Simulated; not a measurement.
Step by step: reaction energy

This concerns the reaction energy. Reaction: YbO (gas) → Yb (fcc) + O (atom). A negative value means that the right-hand side lies lower.

An isolated O atom (triplet) in a box of 11 × 11 × 12 Å.

Method: PAW, neutral cells at 0 K with nuclei at rest, on structures from PBE. The program runs with its default PAW set. A dispersion term (D3(BJ), or D4 for r2SCAN) was computed beside these levels and is taken off wherever the name lacks it. Spin-orbit coupling is left out. Runs with 4f elements can settle in higher electronic states, so these values are less sure.

Total energies of the cells in eV, at zero smearing width. They compare only within one column; the weights balance every element.

| cell | atoms | weight | PBE |
|---|---|---|---|
| Yb (fcc) | 1 | +1 | -13795.01430 |
| O (atom) | 1 | +1 | -561.84328 |
| YbO (gas) | 2 | −1 | -14360.06347 |

PBE: (-13795.01430) + (-561.84328) − (-14360.06347) = 3.206 eV.

What follows from the PBE value: Per mole of the reaction as written, 3.206 eV × 96.485 = 309.3 kJ.
